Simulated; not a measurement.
A computed series for MoSi2: response to strain

Take MoSi2 (space group I4/mmm, No. 139; a = 3.1740 Å, c = 7.7787 Å; relaxed with 0.1 eV smearing) as the base. Axes: x, y, z lie along a, b, c of the conventional cell.

Strains are applied to the cell and any free atomic positions relax.

Method: Kohn–Sham DFT with the LDA functional, run with PAW and 420 eV plane waves, no spin-orbit coupling.

Candidates:
(a) uniaxial strain ε_zz = −1.00 %
(b) uniaxial strain ε_zz = −1.50 %
(c) uniaxial strain ε_zz = +2.00 %
(d) uniaxial strain ε_zz = +0.50 %

Notes on the quantities. energy relative to the base: free energy F.

Task: Order them by energy relative to the base, highest first.

Result: (c) uniaxial strain ε_zz = +2.00 % (+8.2 meV/atom), (b) uniaxial strain ε_zz = −1.50 % (+5.1 meV/atom), (a) uniaxial strain ε_zz = −1.00 % (+2.2 meV/atom), (d) uniaxial strain ε_zz = +0.50 % (+0.5 meV/atom)

Whether these cells are dynamically stable was not tested. The final runs are not spin-polarised.
